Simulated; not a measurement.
Starting geometry of a relaxation of a model of amorphous Si28C16N24RuH8, as a machine-learned potential (CHGNet) left it. It is a model cell: composition and starting density were chosen by hand, and all elements were melted together.

```yaml
crystal:
  lattice:
    - [9.86737, 0.00000, 0.00000]
    - [0.00000, 9.86737, 0.00000]
    - [0.00000, 0.00000, 9.86737]
  atoms:
    - { symbol: Si, position: [0.34062, 0.96601, 0.03645] }
    - { symbol: Si, position: [0.68750, 0.25155, 0.26752] }
    - { symbol: Si, position: [0.64569, 0.62974, 0.41210] }
    - { symbol: Si, position: [0.98838, 0.79259, 0.87019] }
    - { symbol: Si, position: [0.41652, 0.24968, 0.15166] }
    - { symbol: Si, position: [0.91428, 0.36812, 0.10881] }
    - { symbol: Si, position: [0.21530, 0.28154, 0.65116] }
    - { symbol: Si, position: [0.38118, 0.81800, 0.49854] }
    - { symbol: Si, position: [0.40406, 0.47091, 0.67293] }
    - { symbol: Si, position: [0.48720, 0.11286, 0.44092] }
    - { symbol: Si, position: [0.33227, 0.76204, 0.79155] }
    - { symbol: Si, position: [0.47213, 0.86048, 0.26069] }
    - { symbol: Si, position: [0.40138, 0.66367, 0.06766] }
    - { symbol: Si, position: [0.73445, 0.48093, 0.24649] }
    - { symbol: Si, position: [0.99872, 0.00917, 0.38772] }
    - { symbol: Si, position: [0.62765, 0.63507, 0.72260] }
    - { symbol: Si, position: [0.24214, 0.41573, 0.94093] }
    - { symbol: Si, position: [0.10743, 0.52678, 0.13774] }
    - { symbol: Si, position: [0.61979, 0.23400, 0.66144] }
    - { symbol: Si, position: [0.32803, 0.04935, 0.67958] }
    - { symbol: Si, position: [0.09662, 0.77174, 0.60458] }
    - { symbol: Si, position: [0.05494, 0.96822, 0.10850] }
    - { symbol: Si, position: [0.71339, 0.55800, 0.01899] }
    - { symbol: Si, position: [0.82837, 0.39608, 0.81103] }
    - { symbol: Si, position: [0.92296, 0.67281, 0.06812] }
    - { symbol: Si, position: [0.09237, 0.10481, 0.89514] }
    - { symbol: Si, position: [0.70582, 0.92592, 0.53252] }
    - { symbol: Si, position: [0.81061, 0.83667, 0.24022] }
    - { symbol: C, position: [0.89093, 0.97426, 0.54072] }
    - { symbol: C, position: [0.17447, 0.53236, 0.51709] }
    - { symbol: C, position: [0.02906, 0.32208, 0.61797] }
    - { symbol: C, position: [0.93591, 0.85655, 0.62386] }
    - { symbol: C, position: [0.70473, 0.81662, 0.70628] }
    - { symbol: C, position: [0.85449, 0.81147, 0.73248] }
    - { symbol: C, position: [0.57491, 0.41329, 0.61432] }
    - { symbol: C, position: [0.28208, 0.44753, 0.52467] }
    - { symbol: C, position: [0.13619, 0.88224, 0.36480] }
    - { symbol: C, position: [0.48548, 0.16058, 0.89054] }
    - { symbol: C, position: [0.08698, 0.17457, 0.42668] }
    - { symbol: C, position: [0.45882, 0.67541, 0.38663] }
    - { symbol: C, position: [0.18420, 0.89440, 0.23030] }
    - { symbol: C, position: [0.00407, 0.27782, 0.48388] }
    - { symbol: C, position: [0.47720, 0.10439, 0.02171] }
    - { symbol: C, position: [0.31505, 0.15937, 0.52375] }
    - { symbol: N, position: [0.95498, 0.39554, 0.69324] }
    - { symbol: N, position: [0.38136, 0.88138, 0.66864] }
    - { symbol: N, position: [0.63153, 0.09949, 0.54455] }
    - { symbol: N, position: [0.44689, 0.62949, 0.74544] }
    - { symbol: N, position: [0.64959, 0.53322, 0.57647] }
    - { symbol: N, position: [0.19747, 0.05956, 0.02825] }
    - { symbol: N, position: [0.20418, 0.83551, 0.47618] }
    - { symbol: N, position: [0.26164, 0.56408, 0.03976] }
    - { symbol: N, position: [0.74339, 0.24548, 0.78224] }
    - { symbol: N, position: [0.47501, 0.93944, 0.41464] }
    - { symbol: N, position: [0.08319, 0.61052, 0.52809] }
    - { symbol: N, position: [0.31712, 0.92540, 0.20089] }
    - { symbol: N, position: [0.37197, 0.80880, 0.95929] }
    - { symbol: N, position: [0.99267, 0.95327, 0.94047] }
    - { symbol: N, position: [0.72122, 0.53757, 0.83872] }
    - { symbol: N, position: [0.48259, 0.13732, 0.76640] }
    - { symbol: N, position: [0.18439, 0.11503, 0.74793] }
    - { symbol: N, position: [0.41559, 0.68854, 0.25096] }
    - { symbol: N, position: [0.91707, 0.98311, 0.22808] }
    - { symbol: N, position: [0.15205, 0.75079, 0.77192] }
    - { symbol: N, position: [0.29930, 0.37928, 0.78070] }
    - { symbol: N, position: [0.51783, 0.20740, 0.29735] }
    - { symbol: N, position: [0.21929, 0.16242, 0.42473] }
    - { symbol: N, position: [0.72821, 0.79620, 0.39911] }
    - { symbol: Ru, position: [0.12644, 0.27498, 0.06504] }
    - { symbol: H, position: [0.54248, 0.61489, 0.03353] }
    - { symbol: H, position: [0.77549, 0.15878, 0.82743] }
    - { symbol: H, position: [0.89390, 0.06588, 0.60630] }
    - { symbol: H, position: [0.27157, 0.22785, 0.19158] }
    - { symbol: H, position: [0.32144, 0.42560, 0.42316] }
    - { symbol: H, position: [0.65016, 0.87789, 0.78253] }
    - { symbol: H, position: [0.90528, 0.30246, 0.44157] }
    - { symbol: H, position: [0.57687, 0.06708, 0.05876] }
```

These are PBE, scalar-relativistic without spin-orbit coupling (plane waves to 420 eV, PAW) values and carry that method's errors. Sampling: the zone centre alone; Fermi-Dirac width 0.01 eV; collinear spin, started from moments on atoms; no Hubbard U, moments started parallel, and no other order was tried (at the end a net moment of 0.0 μB, with unpaired spins of both signs, a broken-symmetry state; no other order was tried). The cell is held.

Neighbours within Si-Si 2.60 Å, Si-C 2.19 Å, Si-N 2.22 Å, Si-Ru 2.83 Å, Si-H 1.70 Å, C-C 1.78 Å, C-N 1.72 Å, C-Ru 2.44 Å, C-H 1.32 Å, N-N 1.70 Å, N-Ru 2.39 Å, N-H 1.22 Å, Ru-Ru 3.21 Å, Ru-H 1.95 Å, H-H 0.90 Å count as bonded. Two cations that share two anions don't count as bonded, nor two that share one unless they lie closer than Si-Si 2.38 Å, Si-C 2.00 Å, Si-Ru 2.75 Å, C-C 1.63 Å, C-Ru 2.38 Å, Ru-Ru 3.12 Å.

Task: What does the relaxation do?

Result: The energy falls by 81 meV/atom in 25 steps, and the largest force component goes from 2.39 to 0.023 eV/Å. The calculation finished and met its thresholds. Stress components of up to 4.0 GPa stay. Mean coordination at one set of cut-offs (metal atoms count anions alone where O, N, F or Cl are present): Si 3.71 to 3.82, C 3.19 to 3.12, N 2.92 to 3.00, Ru 1.00 to 1.00, H 1.00 to 1.00.

Task: Which 6 atoms move most, and how (Å, apart from the cell's own change and a common shift)?

Result: 
| atom | dx | dy | dz |
|---|---|---|---|
| H71 | 0.57 | 0.44 | -0.84 |
| Si24 | -0.26 | 0.41 | -0.94 |
| Si23 | 0.66 | -0.51 | -0.11 |
| Si17 | 0.53 | -0.31 | 0.30 |
| Si6 | -0.22 | -0.48 | -0.04 |
| Si18 | -0.02 | -0.30 | -0.40 |
